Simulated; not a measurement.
**ZnCu2GeS4: response to strain**

Take ZnCu2GeS4 (space group I-4, No. 82; a = 5.267 Å, c = 10.485 Å) as the base. Axes: x, y, z lie along a, b, c of the conventional cell.

Strains are applied to the cell and any free atomic positions relax; under biaxial strain the out-of-plane vector relaxes too.

Method: PBEsol (PAW, without spin-orbit coupling), earlier PAW set.

Notes on the quantities. energy relative to the base: free energy F.

| variant | band gap | width of the top valence band | out-of-plane strain | energy relative to the base | hole mass |
|---|---|---|---|---|---|
| base | 0.60 eV | 0.99 eV | – | 0 meV/atom | 0.13 mₑ along c, 0.81 mₑ across (at Γ) |
| biaxial strain −3.99 %, plane normal [001], relaxed out of plane | 0.66 eV | 0.97 eV | +4.81 % | +20 meV/atom | – |
| biaxial strain +0.39 %, plane normal [001], relaxed out of plane | 0.58 eV | 1.00 eV | -0.48 % | +0.2 meV/atom | 0.13 mₑ out of plane, 0.81 mₑ in plane (at Γ) |
| biaxial strain +4.74 %, plane normal [001], relaxed out of plane | 0.40 eV | 0.98 eV | -5.89 % | +23 meV/atom | 0.098 mₑ out of plane, 1.3 mₑ in plane (at Γ) |
| isotropic strain +1.86 % | 0.38 eV | 0.87 eV | – | +14 meV/atom | 0.091 mₑ along c, 0.90 mₑ across (at Γ) |

Masses are band curvatures over ±0.01 Å⁻¹ around the edge. No phonon test of stability was made. All final runs are without spin polarisation.
